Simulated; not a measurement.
TeO2 (P4₁2₁2, No. 92) was calculated with r²SCAN-D4 (PAW).

Settings: plane-wave cutoff 500 eV, 8×8×6 k mesh (along the axes of the cell as run), gaussian smearing 0.02 eV, scalar-relativistic PAW data made under PBE.

Cell (relaxed at this level):

O₂Te is modelled in the tetragonal space group P4₁2₁2 (No. 92), Pearson symbol tP12. Conventional cell: a = b = 4.806 Å, c = 7.648 Å, α = β = γ = 90.00°. Te on 4a sees 2 O at 1.887 Å and 2 O at 2.119 Å. O on 8b is surrounded by 1 Te at 1.887 Å and 1 Te at 2.119 Å (bent). (Neighbours: up to the widest gap in distance over summed covalent radii, below 1.35, at either atom.)

**Question.** Estimate the band gap that the calculation returns.

**Answer.** 
* **band gap**: 3.45 eV (on the SCF k mesh)

Spin–orbit coupling is not included.

Static lattice: no zero-point or thermal effects.
